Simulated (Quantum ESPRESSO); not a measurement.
# One base run on B3Ir2 (P1, 10 atoms in the cell) and variants with one or two settings moved

```
B3Ir2
1.0
    5.25004    -1.55858     0.00000
    5.25004     1.55858     0.00000
   -0.04721     0.00000     6.25021
B Ir
6 4
Direct
  0.83746   0.81768   0.52752
  0.17632   0.17004   0.47457
  0.45086   0.44022   0.61021
  0.55929   0.55854   0.38672
  0.23900   0.27176   0.92452
  0.74022   0.73899   0.07355
  0.90592   0.89146   0.85586
  0.10741   0.09827   0.14347
  0.63704   0.64408   0.69714
  0.34648   0.36896   0.30645
```

Base run A: Quantum ESPRESSO with LDA (PZ), GBRV 1.5 ultrasoft (LDA) pseudopotentials, self-consistent single point.

Its settings: ecutwfc = 40 Ry; ecutrho = 320 Ry; occupations = smearing; smearing = fd; degauss = 0.0073499 Ry; potentials = {B: b_lda_v1.4.uspp.F.UPF, Ir: ir_lda_v1.2.uspp.F.UPF}; K_POINTS = automatic 6 6 3 1 1 1; conv_thr = 1e-10 Ry; mixing_beta = 0.3.

The starting cell comes from a database of computed structures (which also holds hypothetical and non-ambient phases and stackings), without a prior relaxation at this level. Its atoms were displaced at random from the sites of space group no. 12. Spin polarisation is off. In the base run, with a pressure of about -12 GPa the cell is away from its equilibrium volume at this level. In the base run, forces exceed 1 eV/Å. Without a gap this mesh is coarse (it stands for a supercell whose shortest vector is 19 Å).

ΔF is the free energy per atom less that of run A. 

Run A gave: pressure (GPa) -11.63; largest force (eV/Å) 1.132; k-points 54.

Runs:
- B: ecutwfc: 40 Ry → 24 Ry; ecutrho: 320 Ry → 192 Ry
- C: conv_thr: 1e-10 Ry → 7.3e-05 Ry
- D: degauss: 0.0073499 Ry → 0.036749 Ry
- E: K_POINTS: automatic 6 6 3 1 1 1 → automatic 5 5 3 1 1 1
- F: K_POINTS: automatic 6 6 3 1 1 1 → automatic 4 4 2 1 1 1
- G: mixing_beta: 0.3 → 0.1
- H: conv_thr: 1e-10 Ry → 1e-13 Ry

**Question.** What does run B change against A?

**Answer.** The free energy rises by 138 meV/atom, the pressure goes from -11.63 to -23.35 GPa and the largest force hardly changes (1.132 to 1.138 eV/Å).

```tsv
run	ΔF (meV/atom)	pressure (GPa)	largest force (eV/Å)	k-points
A	0.00	-11.63	1.132	54
B	137.9	-23.35	1.138	54
C	0.02	-11.14	1.132	54
D	-114.0	-9.61	1.071	54
E	0.17	-11.82	0.996	38
F	8.5	-11.20	1.161	16
G	0.00	-11.63	1.132	54
H	0.00	-11.63	1.132	54
```
